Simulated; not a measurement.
Functionals compared on H2O on the 1x1 (100) surface of fcc Cu, one in a 2x2 cell, started at the site 'bridge Cu-Cu (span 2.6 Å)', in the program (plane waves, PAW). The structure was relaxed with PBE; the other rows are single points on it, each with its references at the same level. Cutoff 420 eV (500 eV for r2SCAN).

Slab: 19 atoms, 5.3 Å thick at the start under the adsorbate (thin: gaps and levels are the slab's own); k 6x6x1, smearing 0.1 eV, dipole-corrected; 8 atoms held, the rest relaxed; start symmetry kept, larger cells not searched; no spin, no spin-orbit, no U, no dispersion correction. At the end no host atom lies within bonding distance. In PBE it is, or lies within 0.03 eV of, the lowest of the starts that converged. These notes are the PBE run's. Adsorption energies are against H2O(g). A negative adsorption energy means that the adsorbate is more stable on the surface than in its reference.

```csv
functional,adsorption energy (eV),work function of the top face (eV),change of the work function (eV),rough cost of the single point
PBE,-0.10,4.63,0.09,–
RPBE,0.01,4.48,0.11,about 3 core-minutes (a rough figure)
r2SCAN,[?],[?],[?],around 6 core-minutes (rough)
```

Q: What belongs in the gaps?

A: 
- r2SCAN, adsorption energy (eV): -0.17
- r2SCAN, work function of the top face (eV): 4.58
- r2SCAN, change of the work function (eV): 0.05

The program is a quantum-chemistry and plane-wave code.
